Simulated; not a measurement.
Results of HSE06 (plane waves, PAW) for C (R-3m, No. 166; start mp-169; another form than the element's usual one).

Numerical settings: plane-wave cutoff 460 eV, 12×12×12 k mesh, Fermi–Dirac smearing 0.01 eV, scalar-relativistic PAW data made under PBE.

The cell is the one relaxed with PBE-D3(BJ). Conventional cell: a = 2.4649 Å, b = 2.4649 Å, c = 10.1395 Å, α = 90.00°, β = 90.00°, γ = 120.00°.

```xyz
2
Lattice="2.1346 -1.2324 -0.0121 2.1346 1.2324 -0.0121 -1.4038 0.0000 3.3879" Properties=species:S:1:pos:R:3 pbc="T T T"
C      3.5577     0.0000    -0.0199
C     -0.6922     0.0000     3.3834
```

**Question.** List the 5 lowest band energies at Γ above −25 eV (eV, relative to the highest filled level on the k mesh), grouping those that round alike.

**Answer.** At Γ: -21.83, -7.38, -3.62 (×2), 4.93.

Note: this is rhombohedral (ABC-stacked) graphite, a semimetal whose bands cross slightly off K. The k mesh misses the crossings, so the zero of energy here lies some tenths of an eV below the true Fermi level; spacings between the levels at Γ aren't affected. Cell and atoms aren't relaxed at this level (pressure -4.6 GPa).

A start named mp-… is a Materials Project structure, which can be a computed phase never made.
